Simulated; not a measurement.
# Magnetic moment of L1₀ (CuAu-type) CoPt: levels of theory against measurement

Reference value: 1.6 μB (measured, temperature not stated, Co site, our sources range from 1.60 to 1.70; as tabulated in Paudyal et al. (2004), arXiv:cond-mat/0312215).

```csv
level (code),value (μB),cell (Å³/atom),difference (μB)
LDA,1.75,12.59,+0.15
PBE,1.95,13.52,+0.35
PBEsol-D3(BJ),1.82,12.59,+0.22
r²SCAN+rVV10,2.19,13.21,+0.59
B3LYP (VWN-RPA form),2.39,14.75,+0.79
```

Of the ranked levels LDA (+0.15 μB) comes nearest. Among them B3LYP (VWN-RPA form) (+0.79 μB) misses by most. All 5 levels lie above the reference.

Computed moments are spin moments: for ferromagnetic elements the cell's total per atom, else within a sphere about the site; measured ones can hold an orbital part. Other magnetic orders were not compared. Spin-polarised runs: LDA (parallel moments), PBE (parallel moments), PBEsol-D3(BJ) (parallel moments), r²SCAN+rVV10 (parallel moments), B3LYP (VWN-RPA form) (parallel moments). Density-functional levels without +SOC have no spin–orbit coupling. Each level is taken at its own relaxed cell. Cutoffs and k meshes differ between the levels. The program's density-functional and Hartree–Fock values are scalar-relativistic unless marked +SOC, with PAW data made under PBE.

Differences are worked out from the printed values.

The program is an electronic-structure code.
